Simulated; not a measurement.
Cu_Al in corundum: one set of geometries, relaxed with PBE, evaluated (PAW, plane waves to 420 eV, 500 eV under r2SCAN) with PBE, r2SCAN.

Cell and caveats: 120-site cell; 2×2×2 Γ-centred k-points; start: the Al site; charged states image-corrected; no Hubbard U; not converged in cell size; flagged in the runs: a host whose relaxation on this sampling wasn't shown to rest, a strain field that reaches the edge of the cell.

| quantity | PBE | r2SCAN |
|---|---|---|
| host gap (eV) | 5.85 | 6.73 |
| ε(0/−1) above the VBM (eV) | 2.03 | 2.26 |
| ε(−1/−2) above the VBM (eV) | 3.59 | 4.15 |
| neutral formation energy against fcc Al, fcc Cu (eV) | 7.01 | 7.04 |
| largest moment on one atom at charge 0 (μB) | 0.93 | 1.02 |
| largest moment on one atom at charge −1 (μB) | 0.63 | 0.70 |

PBE narrows the gap by 0.88 eV against r2SCAN, the highest level run, and puts the two levels in the table 0.40 eV lower above the valence-band maximum on average. A third level, ε(+1/0), lies close to the valence band and moves the other way: 0.28 eV above its maximum with PBE, 0.16 eV with r2SCAN.

The program is a code for electronic structure.
